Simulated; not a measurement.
Take CaSe in the rock salt structure (space group Fm-3m, No. 225; a = 5.869 Å) as the base. Axes: x, y, z lie along the cube axes.

Calculations: plane-wave PAW DFT at the PBEsol level (unnamed code 420 eV), no SOC.

Before the change:

The band gap is 1.88 eV.

Modification: the cell is compressed by 1.00 % along z with no lateral relaxation, atoms relaxed at fixed cell.

### Question
Predict the new stress, energy relative to the base and band gap.

### Answer
The stress (xx, yy, zz, yz, xz, xy; compression positive) is (0.19, 0.19, 1.26, 0.00, 0.00, 0.00) GPa; the energy goes up by 1.0 meV/atom; the band gap decreases by 0.04 eV to 1.84 eV.

The cells carry an imposed strain or load. No phonon test of stability was made.
